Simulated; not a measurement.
Consider a periodic stack without vacuum, bcc Mo (1 1 0) on litharge SnO (0 0 1) (film strained to the substrate, started from cuts of the bulks and a machine-learned relaxation; slabs O20Sn30, which is tin-rich against SnO, and Mo50): substrate slab O20Sn30, film Mo50, surface cells [[-2, 3], [-1, -1]] and [[5, 5], [-3, -1]], film strained by +1.2 and +4.6 %, outermost planes Sn/Sn and Mo/Mo as cut, which need not be the usual terminations and can put a slab off its formula. Its start:

```yaml
crystal:
  lattice:
    - [13.94635, 0.00000, -0.00289]
    - [-1.07280, 5.36398, 0.00608]
    - [-0.27387, 1.37077, 26.48684]
  atoms:
    - { symbol: O, position: [0.60094, 0.25587, 0.17763] }
    - { symbol: O, position: [0.80077, 0.84995, 0.17552] }
    - { symbol: O, position: [0.20083, 0.06364, 0.17981] }
    - { symbol: O, position: [0.40135, 0.66345, 0.17876] }
    - { symbol: O, position: [0.00095, 0.45522, 0.17750] }
    - { symbol: O, position: [0.60101, 0.75557, 0.17849] }
    - { symbol: O, position: [0.80139, 0.35021, 0.17571] }
    - { symbol: O, position: [0.20073, 0.56338, 0.17838] }
    - { symbol: O, position: [0.40094, 0.16357, 0.17983] }
    - { symbol: O, position: [0.00111, 0.95591, 0.17611] }
    - { symbol: Sn, position: [0.50128, 0.47246, 0.13434] }
    - { symbol: Sn, position: [0.69776, 0.06013, 0.13298] }
    - { symbol: Sn, position: [0.10199, 0.27344, 0.13342] }
    - { symbol: Sn, position: [0.30144, 0.87481, 0.13611] }
    - { symbol: Sn, position: [0.90298, 0.66207, 0.13217] }
    - { symbol: Sn, position: [0.72009, 0.50701, 0.03190] }
    - { symbol: Sn, position: [0.84791, 0.05720, 0.03090] }
    - { symbol: Sn, position: [0.32420, 0.50431, 0.03117] }
    - { symbol: Sn, position: [0.45777, 0.05077, 0.03341] }
    - { symbol: Sn, position: [0.17728, 0.95760, 0.03429] }
    - { symbol: O, position: [0.60125, 0.19719, 0.39867] }
    - { symbol: O, position: [0.80075, 0.80449, 0.39750] }
    - { symbol: O, position: [0.20114, 0.99729, 0.39607] }
    - { symbol: O, position: [0.40134, 0.59150, 0.39756] }
    - { symbol: O, position: [0.00107, 0.40568, 0.39616] }
    - { symbol: O, position: [0.60092, 0.69780, 0.39728] }
    - { symbol: O, position: [0.80090, 0.30643, 0.39620] }
    - { symbol: O, position: [0.20104, 0.49693, 0.39693] }
    - { symbol: O, position: [0.40096, 0.09136, 0.39756] }
    - { symbol: O, position: [0.00135, 0.90414, 0.39712] }
    - { symbol: Sn, position: [0.50104, 0.40400, 0.35404] }
    - { symbol: Sn, position: [0.70080, 0.01337, 0.35364] }
    - { symbol: Sn, position: [0.10092, 0.21261, 0.35247] }
    - { symbol: Sn, position: [0.30274, 0.80556, 0.35319] }
    - { symbol: Sn, position: [0.90043, 0.61708, 0.35286] }
    - { symbol: Sn, position: [0.70346, 0.54133, 0.22061] }
    - { symbol: Sn, position: [0.89987, 0.13921, 0.21987] }
    - { symbol: Sn, position: [0.30074, 0.35148, 0.22312] }
    - { symbol: Sn, position: [0.50157, 0.94849, 0.22271] }
    - { symbol: Sn, position: [0.09979, 0.74818, 0.22184] }
    - { symbol: Sn, position: [0.44659, 0.18388, 0.54489] }
    - { symbol: Sn, position: [0.77625, 0.08257, 0.54057] }
    - { symbol: Sn, position: [0.05955, 0.17861, 0.54176] }
    - { symbol: Sn, position: [0.31901, 0.63492, 0.54381] }
    - { symbol: Sn, position: [0.92422, 0.62900, 0.54365] }
    - { symbol: Sn, position: [0.70144, 0.49142, 0.44211] }
    - { symbol: Sn, position: [0.90267, 0.09577, 0.43983] }
    - { symbol: Sn, position: [0.29885, 0.27915, 0.44080] }
    - { symbol: Sn, position: [0.50212, 0.87962, 0.44161] }
    - { symbol: Sn, position: [0.10233, 0.69047, 0.44097] }
    - { symbol: Mo, position: [0.47882, 0.86601, 0.62575] }
    - { symbol: Mo, position: [0.37993, 0.37842, 0.62977] }
    - { symbol: Mo, position: [0.67507, 0.86718, 0.62737] }
    - { symbol: Mo, position: [0.58391, 0.37720, 0.62591] }
    - { symbol: Mo, position: [0.88238, 0.88753, 0.62504] }
    - { symbol: Mo, position: [0.77962, 0.38347, 0.62446] }
    - { symbol: Mo, position: [0.07893, 0.86764, 0.62531] }
    - { symbol: Mo, position: [0.98354, 0.37371, 0.62787] }
    - { symbol: Mo, position: [0.28330, 0.89046, 0.62639] }
    - { symbol: Mo, position: [0.18302, 0.38293, 0.62495] }
    - { symbol: Mo, position: [0.33062, 0.61197, 0.70706] }
    - { symbol: Mo, position: [0.23032, 0.10921, 0.70571] }
    - { symbol: Mo, position: [0.53215, 0.60443, 0.70567] }
    - { symbol: Mo, position: [0.43261, 0.10509, 0.70637] }
    - { symbol: Mo, position: [0.73203, 0.60705, 0.70497] }
    - { symbol: Mo, position: [0.63137, 0.10691, 0.70487] }
    - { symbol: Mo, position: [0.93098, 0.60884, 0.70541] }
    - { symbol: Mo, position: [0.83043, 0.10971, 0.70457] }
    - { symbol: Mo, position: [0.13250, 0.60842, 0.70527] }
    - { symbol: Mo, position: [0.03261, 0.10390, 0.70589] }
    - { symbol: Mo, position: [0.18118, 0.33681, 0.78815] }
    - { symbol: Mo, position: [0.08170, 0.83564, 0.78785] }
    - { symbol: Mo, position: [0.38147, 0.33669, 0.78821] }
    - { symbol: Mo, position: [0.28100, 0.83973, 0.78833] }
    - { symbol: Mo, position: [0.58234, 0.33654, 0.78756] }
    - { symbol: Mo, position: [0.48272, 0.83563, 0.78784] }
    - { symbol: Mo, position: [0.78132, 0.33404, 0.78732] }
    - { symbol: Mo, position: [0.68188, 0.83728, 0.78715] }
    - { symbol: Mo, position: [0.98206, 0.33677, 0.78715] }
    - { symbol: Mo, position: [0.88197, 0.83666, 0.78705] }
    - { symbol: Mo, position: [0.03080, 0.06468, 0.87018] }
    - { symbol: Mo, position: [0.93184, 0.56223, 0.86941] }
    - { symbol: Mo, position: [0.23003, 0.06912, 0.87063] }
    - { symbol: Mo, position: [0.13132, 0.56550, 0.87016] }
    - { symbol: Mo, position: [0.43299, 0.06257, 0.86947] }
    - { symbol: Mo, position: [0.33104, 0.56864, 0.86974] }
    - { symbol: Mo, position: [0.63065, 0.06527, 0.87004] }
    - { symbol: Mo, position: [0.53313, 0.56489, 0.87034] }
    - { symbol: Mo, position: [0.83282, 0.06166, 0.86910] }
    - { symbol: Mo, position: [0.73118, 0.56850, 0.86866] }
    - { symbol: Mo, position: [0.87911, 0.78098, 0.94983] }
    - { symbol: Mo, position: [0.78066, 0.29464, 0.94600] }
    - { symbol: Mo, position: [0.07501, 0.78588, 0.94781] }
    - { symbol: Mo, position: [0.98381, 0.29401, 0.94927] }
    - { symbol: Mo, position: [0.28252, 0.80599, 0.94980] }
    - { symbol: Mo, position: [0.17940, 0.30109, 0.95052] }
    - { symbol: Mo, position: [0.47967, 0.78422, 0.95006] }
    - { symbol: Mo, position: [0.38384, 0.29301, 0.94708] }
    - { symbol: Mo, position: [0.68373, 0.80500, 0.94938] }
    - { symbol: Mo, position: [0.58351, 0.29745, 0.95081] }
```

The start was prepared with a machine-learned potential, and the result is one local minimum, with the in-plane cell held and forces under 0.04 eV/Å; the film can end far from its bulk form.

These are PBE (plane waves to 420 eV, PAW) values and carry that method's errors. No spin–orbit coupling; the runs are not spin-polarised. Its k-point mesh 2×5×1, Fermi–Dirac width 0.05 eV.

Task: Predict the relaxed interface.

Result: 
- period: 26.09 Å
- heights between the nearest atoms of the two slabs at the two interfaces: 2.19 and 2.18 Å
- Mo–Sn contacts across the interfaces within 1.22 times the sum of covalent radii: 38, mean 3.01 Å
